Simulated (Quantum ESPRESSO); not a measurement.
# Equation of state of diamond-structure C (space group 227): energy against volume (Quantum ESPRESSO, PBEsol)

```
CELL_PARAMETERS angstrom
      0.00000     1.73172     1.73172
      1.73172     0.00000     1.73172
      1.73172     1.73172     0.00000
ATOMIC_POSITIONS crystal
  C  0.50000 0.50000 0.50000
  C  0.75000 0.75000 0.75000
```

Level of theory: PBEsol, GBRV 1.5 ultrasoft (PBESOL) pseudopotentials (plane waves; Quantum ESPRESSO). Settings: ecutwfc = 52 Ry; ecutrho = 260 Ry; occupations = smearing; smearing = fd; degauss = 0.000734986 Ry; potentials = {C: c_pbesol_v1.2.uspp.F.UPF}; K_POINTS = automatic 16 16 16 0 0 0; conv_thr = 1e-10 Ry; mixing_beta = 0.3. The cell above is the first row's. The rows scale it uniformly. In all rows fractional positions and the k mesh are held. E is the free energy at the stated smearing, counted from the lowest row.

| V (Å^3/atom) | E (meV/atom) |
|---|---|
| 5.193 | 50.10 |
| 5.306 | 25.96 |
| 5.419 | 10.04 |
| 5.532 | 1.61 |
| 5.645 | 0.00 |
| 5.758 | 4.60 |
| 5.871 | 14.86 |
| 5.983 | 30.26 |
| 6.096 | ? |

Q: Using the third-order Birch-Murnaghan form, a cubic in V^(-2/3), estimate the missing E at V = 6.096 from the other rows, showing the fit.

A: With u = V^(-2/3) - 0.318, the rows have u = 0.015468, 0.010717, 0.006131, 0.001702, -0.002579, -0.006719, -0.010726, -0.014573. Least squares gives E = 0.184 + 533.65·u + 176185·u² - 135151·u³. Residuals (row less fit): 0.008, -0.012, -0.007, 0.008, 0.018, 0.007, -0.036, 0.018; standard error 0.024 (degrees of freedom: 4). Its minimum lies at u = -0.001512, so V0 = (0.316488)^(-3/2) = 5.616. There d²E/du² = 353600 and d³E/du³ = -810900, so B0 = (4/9) × 5.616^(-7/3) × 353600 × 0.160218 = 449 GPa (the last factor turns the table's units into GPa), and B0' = 4 + (2/3) × 0.316488 × (-810900)/353600 = 3.5. The program's pressures in the fitted runs (not shown) pass through zero at V = 5.62, 0.01 % from this V0. At the withheld row, u = -0.018335, so E = 0.184 + 533.65 × (-0.018335) + 176185 × (-0.018335)² - 135151 × (-0.018335)³ = 50.461 meV/atom. The calculation gives 50.36 meV/atom, 0.101 meV/atom below the prediction (0.2 % of the range of E in the table). The row lies outside the fitted rows, so this is an extrapolation. From the scatter of the fitted rows alone, a prediction at this place has a standard error of 0.059 meV/atom, so the miss is 1.7 times that.

Carrying the step between the two nearest rows on in a straight line would have given 45.80, off by 4.56; series whose last step already gives the withheld value aren't shown. The scan was laid around a cell of about the measured size, scaled by a guess for this functional. The runs keep the symmetry of the cell, so they don't test it for distortions. Cutoffs and mesh are single choices, not tested for convergence of this quantity. Series with a scatter that would blur these digits, or in which a gap closes, are not shown. Nor are scans whose minimum lies at an end fitted in this form.
